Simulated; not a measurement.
**A computed series for Mg2Ge: pressure series**

The parent structure is Mg2Ge in the anti-fluorite structure (space group Fm-3m, No. 225; a = 6.4212 Å).

Cell and atoms are relaxed at each pressure.

Levels (PAW): PBE (420 eV, no SOC); HSE06 (420 eV, without spin-orbit coupling); PBE+SOC (420 eV, with spin-orbit coupling).

Band gaps by level, all at the geometries relaxed with PBE:

```json
[
 {"case": "base", "PBE": "0.17 eV", "HSE06": "0.53 eV", "PBE+SOC": "0.10 eV"},
 {"case": "pressure −2 GPa", "PBE": "0.20 eV", "HSE06": "0.56 eV", "PBE+SOC": "0.14 eV"},
 {"case": "pressure −1 GPa", "PBE": "0.18 eV", "HSE06": "0.54 eV", "PBE+SOC": "0.12 eV"},
 {"case": "pressure 0.3 GPa", "PBE": "0.16 eV", "HSE06": "0.53 eV", "PBE+SOC": "0.10 eV"},
 {"case": "pressure 0.7 GPa", "PBE": "0.15 eV", "HSE06": "0.52 eV", "PBE+SOC": "0.09 eV"},
 {"case": "pressure 1.5 GPa", "PBE": "0.14 eV", "HSE06": "___", "PBE+SOC": "0.08 eV"},
 {"case": "pressure 3 GPa", "PBE": "0.12 eV", "HSE06": "0.49 eV", "PBE+SOC": "0.05 eV"},
 {"case": "pressure 5 GPa", "PBE": "0.09 eV", "HSE06": "___", "PBE+SOC": "zero"}
]
```

Task: Some entries are withheld; estimate them.

Result: 
- pressure 1.5 GPa, HSE06: 0.51 eV
- pressure 5 GPa, HSE06: 0.47 eV

Single points use the geometry relaxed with PBE. The hybrid gap comes from the SCF mesh plus the semilocal run's edge points and a few special points and is an upper bound. Differences between runs with and without spin-orbit coupling are approximate. Load acts through the strain it causes; cell and atoms are relaxed under it. Stability against distortions was not tested. No other phases were tried under pressure. Gaps under 0.05 eV, about the width of the smearing, are given as zero. The zero or small gap of Mg2Ge can change with the level of theory.
